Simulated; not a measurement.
AlP is taken in the cubic space group F-43m (No. 216), the zinc blende structure, Pearson symbol cF8. Conventional cell: a = b = c = 5.4696 Å, α = β = γ = 90.00°. P on 4d is surrounded by 4 Al at 2.368 Å (tetrahedral). Al on 4a has 4 P at 2.368 Å (tetrahedral). (Neighbours: up to the widest gap in distance over summed covalent radii, below 1.35, at either atom; cation-cation and far metal-metal contacts left out.)
(The calculation used a cell of 2 atoms; values per cell refer to that cell.)

Dynamical quadrupoles are not included in the interpolation of the phonons between the solved wave vectors.

### Question
What linear thermal expansion coefficient does the quasi-harmonic free energy on PBEsol give at 800 K, and what isobaric heat capacity per mole of formula units and Grüneisen parameter?

### Answer
α = 4.9 × 10⁻⁶ K⁻¹; C_P = 48.9 J/(mol K); γ = 0.59. No phase change or melting is allowed for: the numbers belong to this structure as given.

The PAW data sets were generated under PBE and serve the other functionals too.
